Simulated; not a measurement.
A 33-atom cell of F interstitial in fcc Cu, charge 0, off equilibrium (a step of a relaxation). These are PBE, PAW (plane waves to 420 eV) values and carry that method's errors. 6×6×6 shifted k-points, no spin polarisation. The relaxation began from host sites. No random moves were made, so the site's symmetry is held. Other starts of this defect can end lower.

```
33
Lattice="7.260 0.000 0.000 0.000 7.260 0.000 0.000 0.000 7.260" Properties=species:S:1:pos:R:3 pbc="T T T"
Cu    -0.013    -0.013    -0.013
Cu    -0.209     1.815     1.815
Cu     1.815    -0.209     1.815
Cu     1.815     1.815    -0.209
Cu    -0.013    -0.013     3.643
Cu    -0.037     1.815     5.445
Cu     1.815    -0.037     5.445
Cu     1.815     1.815     3.839
Cu    -0.013     3.643    -0.013
Cu    -0.037     5.445     1.815
Cu     1.815     3.839     1.815
Cu     1.815     5.445    -0.037
Cu    -0.013     3.643     3.643
Cu    -0.013     5.445     5.445
Cu     1.815     3.667     5.445
Cu     1.815     5.445     3.667
Cu     3.643    -0.013    -0.013
Cu     3.839     1.815     1.815
Cu     5.445    -0.037     1.815
Cu     5.445     1.815    -0.037
Cu     3.643    -0.013     3.643
Cu     3.667     1.815     5.445
Cu     5.445    -0.013     5.445
Cu     5.445     1.815     3.667
Cu     3.643     3.643    -0.013
Cu     3.667     5.445     1.815
Cu     5.445     3.667     1.815
Cu     5.445     5.445    -0.013
Cu     3.643     3.643     3.643
Cu     3.643     5.445     5.445
Cu     5.445     3.643     5.445
Cu     5.445     5.445     3.643
F      1.815     1.815     1.815
```

Task: Which atoms (counted from 1) feel the largest forces, and how much energy is released by the end of this relaxation?

Result: 
```
atom     Fx     Fy     Fz  size (eV/Å)
----  -----  -----  -----  -----------
Cu2   -0.68   0.00   0.00         0.68
Cu3    0.00  -0.68   0.00         0.68
Cu4    0.00   0.00  -0.68         0.68
Cu8    0.00   0.00   0.68         0.68
Cu11   0.00   0.68   0.00         0.68
Cu18   0.68   0.00   0.00         0.68
```
Relaxation lowers the energy by 0.14 eV.
